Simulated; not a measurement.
Start of a relaxation of (GaSb)4/(InSb)4 zinc blende (110) superlattice on InSb (the substrate's cell is 0.3 % off cubic on its mesh, so the two in-plane strains differ):

```
CELL_PARAMETERS angstrom
      4.69647     0.00000     0.00000
      0.00000     6.62475     0.00000
      0.00000     0.00000    17.79842
ATOMIC_POSITIONS crystal
  Ga 0.00000 0.00000 0.00000
  Sb 0.50000 0.25000 0.00000
  Ga 0.50000 0.50000 0.11806
  Sb 0.00000 0.75000 0.11806
  Ga 0.00000 0.00000 0.23613
  Sb 0.50000 0.25000 0.23613
  Ga 0.50000 0.50000 0.35419
  Sb 0.00000 0.75000 0.35419
  In 0.00000 0.00000 0.47919
  Sb 0.50000 0.25000 0.47919
  In 0.50000 0.50000 0.61113
  Sb 0.00000 0.75000 0.61113
  In 0.00000 0.00000 0.74306
  Sb 0.50000 0.25000 0.74306
  In 0.50000 0.50000 0.87500
  Sb 0.00000 0.75000 0.87500
```

Level of theory: PBE (plane waves to 420 eV, PAW). Scalar-relativistic, without spin–orbit coupling. Its k-point mesh 7×5×2, Fermi–Dirac width 0.01 eV.

Held fixed: cell quantities a, b, angles; free forces relaxed under 0.02 eV/Å.

Question: What does it relax into, and how much energy is released?

Answer: The energy falls by 0.190 eV, and the end has space group Pmn2_1, which the start had and the run cannot lower.

```
CELL_PARAMETERS angstrom
      4.69647     0.00000     0.00000
      0.00000     6.62475     0.00000
      0.00000     0.00000    17.92867
ATOMIC_POSITIONS crystal
  Ga 0.00000 0.99913 0.99961
  Sb 0.50000 0.23234 0.00064
  Ga 0.50000 0.49532 0.11827
  Sb 0.00000 0.73496 0.11691
  Ga 0.00000 0.99532 0.23592
  Sb 0.50000 0.23496 0.23728
  Ga 0.50000 0.49913 0.35459
  Sb 0.00000 0.73234 0.35355
  In 0.00000 0.00588 0.47950
  Sb 0.50000 0.26204 0.47824
  In 0.50000 0.50937 0.61053
  Sb 0.00000 0.76097 0.61218
  In 0.00000 0.00937 0.74367
  Sb 0.50000 0.26097 0.74201
  In 0.50000 0.50588 0.87470
  Sb 0.00000 0.76204 0.87595
```
